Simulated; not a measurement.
A self-consistent single point of ZnCu (P1, 2 atoms in the cell) with the unnamed code.

Method: LDA (PW92), PAW files made with PBE (plane waves; the unnamed code).

```
ZnCu
1.0
    1.48804    -2.12128     0.00000
    1.48804     2.12128     0.00000
    0.00000     0.00000     4.14075
Zn Cu
1 1
Cartesian
  1.47322  -0.01824   2.17373
  0.01482   0.01824  -0.10335
```

Reference input (self-consistent single point, DFT, PBEsol, plane waves, PAW files made with PBE): basis.ecutwfc = 420 eV; kpoints.mp_grid.grid = 11 11 7; hamiltonian.xc = pbesol; hamiltonian.pseudopotentials = {kind: paw} (an earlier, softer set of the program's PAW files); scf.occupations.method = gaussian; scf.occupations.width = 0.2 eV. This run's input differs from it in these lines:

Unnamed-code input:
```diff
@@ -14,3 +14,3 @@
 hamiltonian:
-  xc: pbesol
+  xc: lda
   pseudopotentials: { paw: { folder: ./paw }, kind: paw }
```

Log, with long lists cut:

```
SCF iter   1: F=—  HF=-9804.156798 eV  |F-HF|=—  |Δ(HF+E_count)|=         —  Δρ=3.16e-1  dr2=1.76e1  ethr=3.10e-3  ⟨swp⟩=4.9  Hψ=41920  notcnv=0
all-band conjugate gradients solve this SCF's bands
preconditioner: auto → none
SCF iter   2: F=—  HF=-9802.614471 eV  |F-HF|=—  |Δ(HF+E_count)|=    1.54e0  Δρ=1.56e-1  dr2=4.86e0  ethr=3.10e-3  ⟨swp⟩=2.0  Hψ=16034  notcnv=0  defer=60
   [... lines left out ...]
SCF iter   7: F=—  HF=-9801.921083 eV  |F-HF|=—  |Δ(HF+E_count)|=   1.06e-4  Δρ=7.10e-4  dr2=1.03e-4  ethr=9.16e-7  ⟨swp⟩=2.0  Hψ=11653  notcnv=0  defer=122
SCF iter   8: F=—  HF=-9801.921067 eV  |F-HF|=—  |Δ(HF+E_count)|=   1.67e-5  Δρ=5.59e-5  dr2=1.09e-6  ethr=3.33e-7  ⟨swp⟩=2.0  Hψ=9549  notcnv=0  defer=122
SCF iter   9: F=—  HF=-9801.921064 eV  |F-HF|=—  |Δ(HF+E_count)|=   2.90e-6  Δρ=1.47e-5  dr2=7.16e-8  ethr=3.23e-10  ⟨swp⟩=5.2  Hψ=42246  notcnv=0
SCF iter  10: F=-9801.921064 eV  HF=-9801.921064 eV  |F-HF|=1.44e-9  |Δ(HF+E_count)|=   2.19e-8  Δρ=3.32e-6  dr2=1.90e-9  ethr=2.31e-10  ⟨swp⟩=2.5  Hψ=30428  notcnv=0
SCF 1 converged in 10 iterations: F = -9801.921064 eV  dr2 = 1.90e-9
Free energy (F): -9801.921064 eV
Internal energy: -9801.911276 eV  (E = F + TS)
E sigma→0 (E₀):  -9801.916170 eV
Entropy (-TS):   -0.009788 eV (-4.894 meV/atom)
Fermi energy:    13.383461 eV
--- Forces (eV/Å), atoms counted from 1 ---
  atom   1  Zn     0.10095033    -0.01257367    -1.00634775
  atom   2  Cu    -0.10095042     0.01257394     1.00635864
--- Stress (GPa, compression-positive) ---
       -7.124484      -0.012538      -0.776088
       -0.012538     -10.713459       0.050010
       -0.776087       0.050010      -7.754419
  P = ⅓ Tr σ = -8.5308 GPa (-85.308 kbar)
  The stress holds the Pulay correction. Without it, at fixed plane waves, as pw.x and ABINIT print it: P = -8.6131 GPa
```

The run converged in 10 iterations. Against the reference run the pressure goes from -3.57 to -8.53 GPa and the largest force goes from 1.150 to 1.011 eV/Å.

The starting cell comes from a database of computed structures (which also holds hypothetical and non-ambient phases and stackings), without a prior relaxation at this level. Its atoms were displaced at random from the sites of space group no. 65. Spin polarisation is off. With a pressure of about -9 GPa the cell is away from its equilibrium volume at this level. Forces in this geometry exceed 1 eV/Å. The unnamed code's pressure includes its estimate of the finite-basis (Pulay) stress.

Cost on one core of a shared machine: roughly 40 s.
